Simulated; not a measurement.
# Li3N, response to strain

The reference is Li$_{3}$N (space group P6/mmm, No. 191; a = 3.634 Å, c = 3.865 Å). Axes: x lies along a and z along c of the hexagonal cell.

Strains are applied to the cell and any free atomic positions relax; under biaxial strain the out-of-plane vector relaxes too.

Levels (PAW): PBE (420 eV, spin-orbit coupling left out); r2SCAN (500 eV, scalar-relativistic without spin-orbit coupling).

The base cell above is that of PBE; each level relaxes its own structures.

Notes on the quantities. pressure: mean of the normal stresses, compression positive.

| case | pressure, PBE | pressure, r2SCAN |
|---|---|---|
| biaxial strain −4.04 %, plane normal [001], relaxed out of plane | 5.09 GPa | 5.44 GPa |
| biaxial strain −3.37 %, plane normal [001], relaxed out of plane | 4.10 GPa | 4.38 GPa |
| biaxial strain −0.83 %, plane normal [001], relaxed out of plane | 0.88 GPa | 0.94 GPa |
| biaxial strain −0.43 %, plane normal [001], relaxed out of plane | 0.44 GPa | 0.48 GPa |
| biaxial strain +1.58 %, plane normal [001], relaxed out of plane | -1.48 GPa | -1.58 GPa |
| biaxial strain +2.33 %, plane normal [001], relaxed out of plane | -2.10 GPa | -2.24 GPa |
| biaxial strain +3.03 %, plane normal [001], relaxed out of plane | -2.63 GPa | -2.81 GPa |
| isotropic strain −2.23 % | 4.09 GPa | 4.32 GPa |
| isotropic strain −1.46 % | 2.55 GPa | 2.70 GPa |
| isotropic strain −0.74 % | 1.24 GPa | 1.31 GPa |
| uniaxial strain ε_zz = −4.05 % | 2.51 GPa | 2.64 GPa |
| tensor shear ε_xy = −2.32 % | 0.18 GPa | 0.19 GPa |

The two levels differ by at most about 0.35 GPa. They put the cases in the same order.

Stability against distortions was not tested.
